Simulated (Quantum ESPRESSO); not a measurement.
Convergence test for LuFeGe2 (Cmcm, 8 atoms in the cell)

```
LuFeGe2
1.0
    2.01696     8.40773     0.00000
   -2.01696     8.40773     0.00000
    0.00000     0.00000     4.14074
Lu Fe Ge
2 2 4
Direct
  0.88966   0.88966   0.75000
  0.11034   0.11034   0.25000
  0.67789   0.67789   0.75000
  0.32211   0.32211   0.25000
  0.25251   0.25251   0.75000
  0.74749   0.74749   0.25000
  0.54413   0.54413   0.75000
  0.45587   0.45587   0.25000
```

Method: PBEsol, PSlibrary ultrasoft (PBE) pseudopotentials (plane waves; Quantum ESPRESSO 7.5).

The starting cell comes from a database of computed structures (which also holds hypothetical and non-ambient phases and stackings), without a prior relaxation at this level. Spin polarisation is off. In the base run, with a pressure of about -4 GPa the cell is away from its equilibrium volume at this level.

Held fixed: occupations = smearing; smearing = marzari-vanderbilt; degauss = 0.0073499 Ry; input_dft = pbesol; K_POINTS = automatic 8 8 7 0 0 0; conv_thr = 1e-10 Ry; mixing_beta = 0.7. Moved along with it: ecutrho.

ΔF is the free energy per atom less that of the last row (55 Ry).

The series runs over ecutwfc = 22 Ry; 28 Ry; 33 Ry; 55 Ry.

### Question
From which setting on does the energy stay within 5 meV/atom of the last one?

### Answer
Only the last setting itself: the one before it still differs by 30 meV/atom, so the series does not show convergence to this tolerance.

### Question
From which setting on does the largest force stay within 0.005 eV/Å of the last one?

### Answer
From ecutwfc = 33 Ry on; the one before it is off by 0.012 eV/Å. Only the last setting checks this, so the series should go further.

```tsv
ecutwfc	ΔF (meV/atom)	pressure (GPa)	largest force (eV/Å)	plane waves	iterations
22 Ry	938.0	-44.81	0.288	1670	15
28 Ry	124.9	-10.97	0.230	2428	17
33 Ry	30.4	-4.79	0.218	3058	14
55 Ry	0.00	-3.77	0.218	6563	14
```
